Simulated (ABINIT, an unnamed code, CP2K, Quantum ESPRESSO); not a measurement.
## Code comparison for MgAu (Pm-3m, 2 atoms in the cell)

Zone-centre phonon calculation.

```xyz
2
Lattice="3.2385 0.0000 0.0000 0.0000 3.2385 0.0000 0.0000 0.0000 3.2385" Properties=species:S:1:pos:R:3 pbc="T T T"
Mg     1.6193     1.6193     1.6193
Au     0.0000     0.0000     0.0000
```

Shared settings, as the unnamed code writes them: kpoints.mp_grid.grid = 7 7 7; scf.occupations.method = gaussian; scf.occupations.width = 0.0073 Ry. Potentials and cutoffs stand in the table.

```json
[
 {"code": "unnamed code", "model": "LDA (PW92), PAW files made with PBE", "highest zone-centre frequency (cm⁻¹)": "203", "cutoff": "30.9 Ry"},
 {"code": "Quantum ESPRESSO", "model": "LDA (PW92), PseudoDojo standard norm-conserving (LDA) pseudopotentials", "highest zone-centre frequency (cm⁻¹)": "204", "cutoff": "85 Ry"},
 {"code": "ABINIT", "model": "LDA (PW92), norm-conserving pseudopotentials (PseudoDojo nc-sr-04 LDA standard)", "highest zone-centre frequency (cm⁻¹)": "204", "cutoff": "84 Ry"}
]
```

On the unnamed code's run: spin-orbit coupling is off.

The three programs agree closely on the highest zone-centre frequency.

The starting cell comes from a database of computed structures (which also holds hypothetical and non-ambient phases and stackings), without a prior relaxation at this level. Its lattice was rescaled by a random factor within 2.5 % of one.

Keys are those of the unnamed code.
